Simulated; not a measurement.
Base system: a 24-atom supercell of C in the graphite type structure (space group P6_3/mmc, No. 194; a = 2.458 Å, c = 6.563 Å; layered, stacked along the Cartesian z axis) at its relaxed geometry.

Calculations: DFT with PBEsol-D3(BJ), PAW potentials and a 420 eV plane-wave cutoff, no spin-orbit coupling.

One neutral defect a cell, atoms relaxed at fixed cell.

One change was made to it. Results:

```json
[
 {"quantity": "pressure", "base": "0.0 GPa", "after": "2.1 GPa"},
 {"quantity": "largest displacement of a host atom from its site in the perfect cell", "base": "–", "after": "0.21 Å"}
]
```

What was done to the base?
A. C vacancy
B. Se on a C site, symmetric start
C. C interstitial (started 1.79 Å from the nearest host atom), symmetric start
D. H interstitial (started 1.68 Å from the nearest host atom)

D, H interstitial (started 1.68 Å from the nearest host atom). For comparison, the pressure in the other runs: Se on a C site, symmetric start gives 22.7 GPa; C vacancy gives -5.5 GPa; C interstitial (started 1.79 Å from the nearest host atom), symmetric start gives 4.6 GPa.

In so small a cell the defect repeats every few ångströms: this is an ordered compound, not a dilute defect. The mesh was chosen for an insulator and is coarse for the gapless case. Defects with a symmetric start kept the site's symmetry and may sit on a saddle; the others started slightly shaken. All final runs are without spin polarisation. The program warned that a D3 coordination switch lies within reach, so dispersion energies are less smooth here.
